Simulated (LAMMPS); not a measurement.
Liquid films of Al with 50 % of Al sites Cu at 1380 K.

Interatomic potentials used:
- EAM-type AlCu.adp: classical MD, pair style adp, file AlCu.adp (LAMMPS); Apostol and Mishin, Phys Rev B 83, 054116 (2011)
- EAM-type AlCu.eam.alloy: classical MD, pair style eam/alloy, file AlCu.eam.alloy (LAMMPS); Cai and Ye, Phys Rev B, 54, 8398-8410 (1996)
- MEAM AlSiMgCuFe.meam: classical MD, pair style meam, file AlSiMgCuFe.meam (LAMMPS); Jelinek, Groh, Horstemeyer, Houze, Kim, Wagner, Moitra and Baskes, Phys Rev B, 85, 245102 (2012)

```csv
potential,surface tension,excess energy,rough cost (ms per atom and simulated ps)
EAM-type AlCu.adp,1.15 ± 0.07 N/m,0.39 J/m²,1 to 3
EAM-type AlCu.eam.alloy,0.53 ± 0.03 N/m,0.85 J/m²,0.3 to 1
MEAM AlSiMgCuFe.meam,0.67 ± 0.04 N/m,1.1 J/m²,3 to 10
```

Costs are rough: whole-run CPU time with set-up and analysis, from shared machines, in bands a factor of about three wide.

Errors shown are sampling errors alone. The film of AlCu.adp is much denser than the other two (0.079 against 0.062 and 0.063 atoms/Å³ at its centre), about 4 % of its atoms are solid-like, and its composition profile stays uneven over the 100 ps run. It may not be an equilibrated liquid, so its surface tension and excess energy are uncertain beyond the error shown.
